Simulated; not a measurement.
Take K₂NaYF₆ (space group Fm-3m, No. 225; a = 8.729 Å; a cell from a computed database, its experimental status unchecked) as the base.

Computed with r2SCAN, no spin-orbit coupling, earlier PAW set.

For the base:

- Pressure = 0.00 GPa

Perturbation: every lattice vector is stretched by 1.46 %, atoms relaxed at fixed cell.

**Question.** Predict the new mean gap deformation potential ΔEg/Δln V.

**Answer.** The mean gap deformation potential ΔEg/Δln V comes out as -4.3 eV.

**Question.** What does the calculation give for the pressure after the change?

**Answer.** The pressure goes from zero to -1.63 GPa.

**Question.** What does the calculation give for the energy relative to the base after the change?

**Answer.** The energy increases by 3.9 meV/atom.

The cells carry an imposed strain or load. Whether these cells are dynamically stable was not tested.
